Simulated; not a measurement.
## Point defect Si vacancy in 6H silicon carbide

Level of theory: PBE, PAW (plane waves to 420 eV). The supercell holds 144 host sites (3×2×1 repeats of a cell of 24 atoms), with a 2×2×1 shifted k-point sampling for the final energies. Site at the start: the Si(h) site. Charged cells carry a point-charge image correction with potential alignment at far atoms. Dielectric constants: PBE linear response of the host. Host gap at this level: 2.01 eV. Finite-size and sampling errors can reach tenths of an eV here. Levels are measured in PBE's own, too narrow, gap. Spin–orbit coupling is left out. Each state is the lowest found from its start.

Formation energies E_f are given with the Fermi level at the valence-band maximum. Chemical conditions: C-rich (Δμ(Si) = -0.41 eV; only phases computed here count, gases as isolated molecules at 0 K); Si-rich (Δμ(Si) = 0.00 eV; only phases computed here count, gases as isolated molecules at 0 K). Reference phases: Si: silicon.

Charges with a result: +1, 0, −1, −2, −3. Others weren't obtained, and one of them could lie lower, also by skipping a charge.

| charge | moment (μB) | largest move off a lattice site (Å) | image correction with alignment (eV) | E_f, C-rich (eV) | E_f, Si-rich (eV) | above the lowest spin state (eV) |
|---|---|---|---|---|---|---|
| +1† | 1.0 | 0.23 | -0.04 | – | – | 0.00 |
| +1† | 1.0 | 0.23 | -0.04 | – | – | 0.00 |
| 0 | 2.0 | 0.21 | 0.00 | 7.18 | 7.58 | 0.00 |
| 0† | not spin-polarised | 0.21 | 0.00 | 7.48 | 7.89 | 0.30 |
| −1 | 3.0 | 0.17 | 0.30 | 7.87 | 8.28 | 0.00 |
| −1 | 1.0 | 0.20 | 0.31 | 8.00 | 8.41 | 0.13 |
| −2 | 2.0 | 0.16 | 0.90 | 9.58 | 9.99 | 0.00 |
| −2 | not spin-polarised | 0.18 | 0.90 | 9.78 | 10.19 | 0.20 |
| −3† | 1.0 | 0.16 | 1.77 | – | – | 0.00 |
| −3† | 1.0 | 0.16 | 1.77 | – | – | 0.00 |

† Not settled in this cell, so no level is given: charge +1: level within 0.1 eV of a band edge or past it; charge −3: level within 0.1 eV of a band edge or past it. The neutral state without spin polarisation isn't settled either, so its energies are only indicative; the levels below rest on the neutral state with 2 μB.

Starting moments that weren't kept: charge +1 began with 3 μB and ended with 1.0; charge −3 began with 3 μB and ended with 1.0.

Transition levels above the valence-band maximum: ε(0/−1) = 0.70 eV; ε(−1/−2) = 1.71 eV. On the lower envelope of the bound states, inside the gap: (0/−1) at 0.70 eV; (−1/−2) at 1.71 eV.

Flagged in the runs: a host whose relaxation on this sampling wasn't shown to rest.

All states together cost roughly 9 core-hours.
